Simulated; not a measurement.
Base system: KBr in the rock salt structure (space group Fm-3m, No. 225; a = 6.705 Å). Axes: x, y, z lie along the cube axes.

Calculations: PBE, no spin-orbit coupling.

Base values:

* **Band gap**: 4.31 eV
* **Electron mass**: 0.39 mₑ (at Γ)
* **Shortest interatomic distance**: 3.353 Å

Now apply this change: the cell is compressed by 3.00 % along z with no lateral relaxation; the atoms relax in the strained cell.

What happens to the band gap?

The band gap goes up by 0.07 eV to 4.38 eV.

How does this affect the electron mass?

The electron mass becomes 0.40 mₑ along z, 0.38 mₑ across (at Γ) (base: 0.39 mₑ (at Γ)).

Estimate the effect on the shortest interatomic distance.

The shortest interatomic distance decreases by 0.101 Å to 3.252 Å.

Effective masses come from finite differences of ±0.01 Å⁻¹. Stability against distortions was not tested.
